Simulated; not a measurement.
## What uniaxial strain ε_yy = +2.36 % does to MoP

Base system: MoP (space group P-6m2, No. 187; a = 3.242 Å, c = 3.194 Å; relaxed with 0.1 eV smearing). Axes: x lies along a and z along c of the hexagonal cell.

The change: uniaxial strain ε_yy = +2.36 %, all other strain components held at zero, atoms relaxed at fixed cell.

All numbers come from an electronic-structure code, PBE, PAW, cutoff 420 eV, no spin-orbit coupling. Settings: 20×20×18 k-points, 0.1 eV Fermi–Dirac smearing.

```csv
quantity,base,changed,shift
volume per atom,14.54 Å³,14.88 Å³,+0.34 Å³
space group,P-6m2 (No. 187),Amm2 (No. 38),–
shortest interatomic distance,2.461 Å,2.474 Å,+0.013 Å
energy relative to the base (free energy F),0 meV/atom,+8.2 meV/atom,+8.2 meV/atom
"pressure (mean of the normal stresses, compression positive)",0.0 GPa,-4.5 GPa,-4.5 GPa
band gap,zero,zero,–
"stress (xx, yy, zz, yz, xz, xy; compression positive)",–,"(-2.6, -7.5, -3.4, 0.0, 0.0, 0.0) GPa",–
```

Final structure:

```xyz
2
Lattice="3.2422 0.0000 0.0000 -1.6211 2.8741 0.0000 0.0000 0.0000 3.1942" Properties=species:S:1:pos:R:3 pbc="T T T"
Mo     0.0000    -0.0057     0.0000
P      1.6211     0.9638     1.5971
```

No phonon test of stability was made. The final runs are not spin-polarised. An odd electron count without spin: MoP.
